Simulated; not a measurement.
AlN (model structure, rock salt, Fm-3m, No. 225, run in a hexagonal cell of 6 atoms; a is that of the conventional cubic cell of 8 atoms; like a known high-pressure phase): properties by level of theory

| level (code) | lattice parameter a (Å) | cohesive energy (eV/atom) |
|---|---|---|
| PBE | 4.071 | ? |
| PBEsol | ? | 5.99 |
| PBE-D3(BJ) | 4.035 | 5.90 |
| r²SCAN | 4.038 | 5.65 |

Question: Some entries are withheld; supply them.

Answer: 
- PBE, cohesive energy (eV/atom): 5.56
- PBEsol, lattice parameter a (Å): 4.045

The program's density-functional and Hartree–Fock values are scalar-relativistic unless marked +SOC, with PAW data made under PBE.

Free atoms are spin-polarised, in the lowest state found; at levels without +SOC their spin–orbit coupling is left out.

Computed values are for the static lattice.

A model structure was made by putting elements into a prototype or built by hand; it is no filed structure, need not be a known phase, and can be a saddle point held by its symmetry.
